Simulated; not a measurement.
(MgSe)5/(LiBr)9 rock salt (001) superlattice on MgSe

A (001) superlattice of 5 layers of MgSe and 9 of LiBr (both in the rock salt type), in-plane lattice that of MgSe; the cell holds Mg5Se5Li9Br9. Offsets are the edge of LiBr less that of MgSe.

Values marked by level come from PBE (plane waves to 420 eV, PAW); HSE06 (plane waves to 420 eV, PAW). Geometries and values that name no level are of the first. Spin–orbit coupling is left out; PBE gaps are too small against experiment. Its k-point mesh 6×6×1, Fermi–Dirac width 0.01 eV. HSE06 ran on meshes of its own (5×5×4); its edges and gaps are taken over the mesh and over extra points off it, mostly where PBE has its edges.

```
Item                                                                              Value
------------------------------------------------------------------  -------------------
period                                                                          38.65 Å
in-plane lattice vector                                                         3.895 Å
PBE gap of the superlattice over the mesh and listed points off it              2.06 eV
valence offset, LiBr less MgSe (PBE)                                           -1.67 eV
conduction offset, LiBr less MgSe (PBE)                                        +1.47 eV
alignment (PBE)                                                     type I (straddling)
valence offset, LiBr less MgSe (HSE06 edges on the PBE line-up)                -1.94 eV
conduction offset, LiBr less MgSe (HSE06 edges on the PBE line-up)             +1.58 eV
alignment (HSE06 edges on the PBE line-up)                          type I (straddling)
```

```
CELL_PARAMETERS angstrom
      3.89453     0.00000     0.00000
      0.00000     3.89453     0.00000
      0.00000     0.00000    38.65023
ATOMIC_POSITIONS crystal
  Mg 0.00000 0.00000 0.00184
  Se 0.50000 0.50000 0.99999
  Mg 0.50000 0.50000 0.07106
  Se 0.00000 0.00000 0.07187
  Mg 0.00000 0.00000 0.14286
  Se 0.50000 0.50000 0.14286
  Mg 0.50000 0.50000 0.21465
  Se 0.00000 0.00000 0.21385
  Mg 0.00000 0.00000 0.28387
  Se 0.50000 0.50000 0.28572
  Li 0.50000 0.50000 0.35480
  Br 0.00000 0.00000 0.35762
  Li 0.00000 0.00000 0.42993
  Br 0.50000 0.50000 0.42886
  Li 0.50000 0.50000 0.49994
  Br 0.00000 0.00000 0.50043
  Li 0.00000 0.00000 0.57167
  Br 0.50000 0.50000 0.57151
  Li 0.50000 0.50000 0.64286
  Br 0.00000 0.00000 0.64286
  Li 0.00000 0.00000 0.71404
  Br 0.50000 0.50000 0.71420
  Li 0.50000 0.50000 0.78578
  Br 0.00000 0.00000 0.78528
  Li 0.00000 0.00000 0.85578
  Br 0.50000 0.50000 0.85686
  Li 0.50000 0.50000 0.93092
  Br 0.00000 0.00000 0.92809
```
